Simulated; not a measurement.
**Several settings converged on I (Cm, 4 atoms in the cell)**

```yaml
crystal:
  lattice:
    - [2.40218, -3.64590, 0.00000]
    - [2.40218, 3.64590, 0.00000]
    - [0.00000, 0.00000, 9.81937]
  atoms:
    - { symbol: I, position: [0.84600, 0.84600, 0.88809] }
    - { symbol: I, position: [0.65400, 0.65400, 0.38300] }
    - { symbol: I, position: [0.34600, 0.34600, 0.61700] }
    - { symbol: I, position: [0.15400, 0.15400, 0.11700] }
```

Base method: PBE (plane waves, PAW).

Base settings: basis.ecutwfc = 420 eV; kpoints.mp_grid.grid = 4 4 1; hamiltonian.xc = pbe; hamiltonian.pseudopotentials = {kind: paw} (the program's default PAW files); scf.occupations.method = fermi_dirac; scf.occupations.width = 0.02 eV.

The count of work is k-points × plane waves × bands × iterations; it is no time. 

**The cutoff for other potential files**

Level: DFT, PBE, plane waves, harder PAW files (source: dft).

In this ladder: hamiltonian.pseudopotentials = {kind: paw, source: dft}.

The second cell is the first with its lattice scaled by 0.98.

The mesh stays at the base's, so the ladder's end is converged at best in this setting alone.

The first pressure column holds the program's estimate of the finite-basis (Pulay) stress, which hides part of the cutoff error; the other is without it.

Only quantities that move along the ladder and can be compared are tabulated; the gap is left out on so coarse a mesh.

```tsv
basis.ecutwfc	free energy less the last step's (meV/atom)	energy of the compressed cell less the first (meV/atom)	pressure (GPa)	pressure without the Pulay estimate (GPa)	largest difference of a force vector from the last step's (eV/Å)	count of work / last
235 eV	16313.31	-173.68	-0.84	-288.09	0.328	0.11
285 eV	3494.02	55.14	0.57	-76.58	0.016	0.14
365 eV	246.01	24.18	0.77	-7.26	0.003	0.21
440 eV	10.98	25.59	0.81	0.22	0.000	0.28
520 eV	0.25	25.87	0.81	0.81	0.000	0.35
625 eV	0.12	25.88	0.81	0.81	0.000	0.46
780 eV	0.06	25.88	0.81	0.81	0.000	0.65
1040 eV	0.00	25.88	0.81	0.81	0.000	1.0
```

Coarsest basis.ecutwfc that holds the energy of the compressed cell less the first within 2 meV/atom of the last step, with all finer ones: 365 eV, at 0.21 of the last step's count of work; the step before is off by 29 meV/atom.

Coarsest basis.ecutwfc that holds the free energy within 2 meV/atom of the last step, with all finer ones: 520 eV, at 0.35 of the last step's count of work; the step before is off by 11 meV/atom.

Coarsest basis.ecutwfc that holds the pressure without the Pulay estimate within 1 GPa of the last step, with all finer ones: 440 eV, at 0.28 of the last step's count of work; the step before is off by 8.1 GPa.

The energy difference between the two cells stays within 1 meV/atom of the last step's from 440 eV on, the total only from 520 eV on: much of the error is common to both cells and cancels.

At the lowest cutoff the pressure without the Pulay estimate lies 289 GPa under the last step's, the usual sign of Pulay stress in an incomplete plane-wave basis.

**The density cutoff**

The mesh stays at the base's, so the ladder's end is converged at best in this setting alone.

Only quantities that move along the ladder and can be compared are tabulated; the gap is left out on so coarse a mesh.

| basis.ecutrho_ratio | free energy less the last step's (meV/atom) |
|---|---|
| 2 | -1.91 |
| 3 | -0.06 |
| 4 | -0.01 |
| 5 | 0.00 |
| 6 | 0.00 |
| 8 | 0.00 |
| 10 | 0.00 |
| 12 | 0.00 |
| 16 | 0.00 |

Coarsest basis.ecutrho_ratio that holds the free energy within 1 meV/atom of the last step, with all finer ones: 3; the step before is off by 1.9 meV/atom.

On the base run: the starting cell has typed, rounded lattice constants, without a prior relaxation at this level. Its lattice was rescaled by up to half a per cent. One atom was moved a little off its site on purpose.

Keys are those of the program.
